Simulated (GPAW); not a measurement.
```yaml
crystal:
  lattice:
    - [4.02579, 0.00000, 0.00000]
    - [0.00000, 4.02579, 0.00000]
    - [0.00000, 0.00000, 4.02579]
  atoms:
    - { symbol: Sc, position: [0.99343, 0.99732, 0.00601] }
    - { symbol: Al, position: [0.00252, 0.49826, 0.50016] }
    - { symbol: Al, position: [0.50222, 0.99400, 0.48947] }
    - { symbol: Al, position: [0.50182, 0.51043, 0.00436] }
```

Computed with PBE, GPAW PAW datasets PBE (gpaw-data 1.0.1) (plane waves; GPAW 25.7.0).

The set-up and first iterations of a GPAW log for Al3Sc (P1, 4 atoms in the cell):

```
Input parameters:
  convergence: {forces: 0.001}
  kpts: [7 7 7]
  maxiter: 100
  mode: {ecut: 800,
         name: pw}
  nbands: -8
  occupations: {name: fermi-dirac,
                width: 0.136}
  symmetry: {symmorphic: False,
             tolerance: 0.0005}
  xc: PBE

species:
  Sc:
    name: Scandium
    Z: 21.0
    valence: 11
    core: 10
    charge: 0.0
    file: Sc.PBE.gz

    # Using partial waves for Sc as LCAO basis

  Al:
    name: Aluminium
    Z: 13.0
    valence: 3
    core: 10
    charge: 0.0
    file: Al.PBE.gz

    # Using partial waves for Al as LCAO basis

Reference energy: -40599.152915  # eV

Spin-paired calculation

Convergence criteria:
 Maximum [total energy] change in last 3 cyles: 0.0005 eV / valence electron
 Maximum integral of absolute [dens]ity change: 0.0001 electrons / valence electron
 Maximum integral of absolute [eigenst]ate change: 4e-08 eV^2 / valence electron
   [... lines left out ...]

Eigensolver

Densities:
  Coarse grid: 27*27*27 grid
  Fine grid: 54*54*54 grid
  Total Charge: 0.000000

Density mixing:
  Method: separate
  Backend: pulay
  Linear mixing parameter: 0.05
  old densities: 5
  Damping of long wavelength oscillations: 50

Hamiltonian:
  XC and Coulomb potentials evaluated on a 54*54*54 grid
  External potential:
    NoExternalPotential

XC parameters: PBE with 2 nearest neighbor stencil

Number of atoms: 4
Number of atomic orbitals: 25
Number of bands in calculation: 18
Number of valence electrons: 20
Bands to converge: occupied

Density initialized from atomic densities
  18 bands from LCAO basis set

Atomic positions and initial magnetic moments

Positions:
   0 Sc    -0.026433   -0.010777    0.024187    ( 0.0000,  0.0000,  0.0000)
   1 Al     0.010157    2.005878    2.013527    ( 0.0000,  0.0000,  0.0000)
   2 Al     2.021820   -0.024175    1.970520    ( 0.0000,  0.0000,  0.0000)
   3 Al     2.020242    2.054864    0.017552    ( 0.0000,  0.0000,  0.0000)

Unit cell:
           periodic     x           y           z      points  spacing
  1. axis:    yes    4.025790    0.000000    0.000000    27     0.1491
  2. axis:    yes    0.000000    4.025790    0.000000    27     0.1491
  3. axis:    yes    0.000000    0.000000    4.025790    27     0.1491

  Lengths:   4.025790   4.025790   4.025790
  Angles:   90.000000  90.000000  90.000000

Effective grid spacing dv^(1/3) = 0.1491
     iter     time        total  log10-change:
                         energy   eigst   dens  force
iter:   1 --:--:--   -17.533477
iter:   2 --:--:--   -17.596681   -0.08  -1.15
iter:   3 --:--:--   -17.602255   -0.71  -1.17
iter:   4 --:--:--   -17.613321   -1.54  -1.70
iter:   5 --:--:--   -17.607817   -1.88  -1.74
iter:   6 --:--:--   -17.612127c  -2.50  -2.10
iter:   7 --:--:--   -17.608534c  -3.42  -2.10
iter:   8 --:--:--   -17.607902c  -4.04  -2.22
iter:   9 --:--:--   -17.606025c  -3.61  -2.27
iter:  10 --:--:--   -17.606460c  -3.41  -2.79
```

Question: How does the run end?

Answer: The run converged in 29 iterations. Its thresholds were met; that alone does not show that basis and mesh suffice. It ends on: free energy E − TS (from the program's reference atoms) -17.6434 eV; Fermi level (on the code's own zero) 7.76 eV; pressure 6.10 GPa; largest force (vector length) 0.666 eV/Å. The log goes on:

```
   [... 9 lines left out ...]
iter:  20 --:--:--   -17.605863c  -5.95  -3.55
iter:  21 --:--:--   -17.605860c  -6.81  -3.67
iter:  22 --:--:--   -17.605861c  -5.71  -3.74
iter:  23 --:--:--   -17.605858c  -7.11  -3.99
iter:  24 --:--:--   -17.605856c  -6.25  -4.03c
iter:  25 --:--:--   -17.605856c  -7.35  -4.12c
iter:  26 --:--:--   -17.605856c  -6.75  -4.19c
iter:  27 --:--:--   -17.605857c  -6.54  -4.26c
iter:  28 --:--:--   -17.605856c  -7.48c -4.36c
iter:  29 --:--:--   -17.605856c  -7.90c -4.54c -3.48c
Converged after 29 iterations.

Dipole moment: (0.337925, 0.590403, -0.738567) |e|*Ang

Energy contributions relative to reference atoms: (reference = -40599.152915)

Kinetic:        +23.294978
Potential:      -14.521923
External:        +0.000000
XC:             -26.483227
Entropy (-ST):   -0.075036
Local:           +0.141835
SIC:             +0.000000
--------------------------
Free energy:    -17.643374
Extrapolated:   -17.605856

Showing only first 2 kpts
 Kpt  Band  Eigenvalues  Occupancy
  0     8      5.96054    2.00000
  0     9      5.96637    2.00000
  0    10      9.05244    0.00015
  0    11      9.11710    0.00009

  1     8      5.97538    2.00000
  1     9      6.75747    1.99872
  1    10      9.00657    0.00021
  1    11      9.02919    0.00017

Fermi level: 7.75782

No gap
No difference between direct/indirect transitions
Energy (eV): -17.605856

Forces in eV/Ang:
  0 Sc    0.38941    0.27533   -0.46506
  1 Al   -0.04383   -0.05347    0.15394
  2 Al   -0.17911    0.20808    0.48564
  3 Al   -0.16623   -0.42971   -0.17484

Stress tensor:
    -0.038230    -0.000584     0.000722
    -0.000584    -0.037921    -0.000920
     0.000722    -0.000920    -0.038099
Stress (GPa, Voigt): [-6.1251 -6.0756 -6.1041 -0.1473  0.1157 -0.0936]
```

For comparison: a first run was changed to give this one (atoms moved at random), and from it to this one the free energy rises by 9.2 meV/atom, the pressure goes from 5.89 to 6.10 GPa and the largest force goes from 0.000 to 0.666 eV/Å.

The starting cell has typed, rounded lattice constants, without a prior relaxation at this level. Its lattice was rescaled by a random factor within 2.5 % of one. For this run, on top of that: atoms moved at random. With a pressure of about 6 GPa the cell is away from its equilibrium volume at this level.

The run was DFT PBE, plane waves, GPAW PAW datasets PBE (gpaw-data 1.0.1). Main settings of its input:

- mode = pw
- ecut = 800 eV
- xc = PBE
- kpts = 7 7 7
- mesh shift (steps) = 0 0 0
- occupations.name = fermi-dirac
- occupations.width = 0.136 eV
- nbands = -8
- convergence.forces = 0.001 eV/Å
- symmetry.symmorphic = false
- symmetry.tolerance = 0.0005
- maxiter = 100
